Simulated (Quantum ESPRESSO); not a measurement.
Quantum ESPRESSO 7.5, DFT, PBE, plane waves, PseudoDojo 0.5 standard norm-conserving PBE (local tails restored to the Coulomb form): Al(100) slab of 12 layers, 1x1, atoms displaced (Al12), unrelaxed, 12 atoms. Basis and mesh were picked for this test and aren't claimed converged.

* **cell**: 2.86, 2.86, 34.27 Å; 90, 90, 90°
* **distance to the nearest atom**: 2.56 to 2.85 Å
* **task**: scf
* **k mesh**: 6×6×1
* **ecutwfc**: 40 Ry
* **ecutrho**: 160 Ry
* **occupations**: smearing
* **smearing**: mv
* **degauss**: 0.02 Ry
* **conv_thr**: 1.2e-08 Ry
* **tprnfor**: true
* **tstress**: false
* **k-point pools (-nk)**: 8
* **diagonalization**: david (default)
* **mixing_mode**: plain (default)
* **mixing_beta**: 0.7 (default)
* **mixing_ndim**: 8 (default)
* **k-points computed**: 20
* **bands**: 22
* **electrons**: 36
* **G-vectors of the density**: 64857
* **FFT grid**: 24×24×270

One run each. The counts of a restarted run leave out the earlier run.

All on 8 ranks. Base settings, kept where nothing else is said: startingwfc = atomic+random (default), startingpot = atomic (default), start = no earlier run (default). The settings tried:
- startingwfc = file, start = orbitals of a run with one atom 0.03 Å away
- startingwfc = file, startingpot = file, start = density and orbitals of a run with one atom 0.03 Å away
- startingpot = file, start = density of a run with one atom 0.03 Å away
- startingwfc = random
- the base settings
- startingwfc = atomic

### Question
Name the extremes by SCF iterations: fewest, most, and any that don't converge.

### Answer
Fewest SCF iterations, with those close behind: startingwfc = file, startingpot = file, start = density and orbitals of a run with one atom 0.03 Å away (18); startingpot = file, start = density of a run with one atom 0.03 Å away (19). Most among those that reach the base run's result: startingwfc = random (33); startingwfc = file, start = orbitals of a run with one atom 0.03 Å away (31); startingwfc = atomic (31); the base settings (31). All converged.

```csv
setting,SCF iterations,end
"startingwfc = file, startingpot = file, start = density and orbitals of a run with one atom 0.03 Å away",18,converged
"startingpot = file, start = density of a run with one atom 0.03 Å away",19,converged
the base settings,31,converged
startingwfc = atomic,31,converged
"startingwfc = file, start = orbitals of a run with one atom 0.03 Å away",31,converged
startingwfc = random,33,converged
```
